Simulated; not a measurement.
Consider a (001) superlattice of 4 layers of AlN and 10 of TiN (both in the rock salt type), in-plane lattice that of AlN; the cell holds Al4N14Ti10 (AlN held in this type, which need not be the stable form). TiN is a metal, and barriers are from its Fermi level to the edges of the other layer.

Computed with PBE (plane waves to 420 eV, PAW). No spin–orbit coupling; the runs are not spin-polarised. Its k-point mesh 13×13×2, Fermi–Dirac width 0.05 eV.

Problem. Predict its period and band alignment.

Solution. The period comes out as 29.91 Å. The in-plane lattice vector is 2.878 Å and the strain of bulk TiN held on this lattice, in plane and along the normal is -4.15 %, then +1.80 %. The hole barrier (PBE) is 1.61 eV and the electron barrier (PBE) is 2.83 eV.
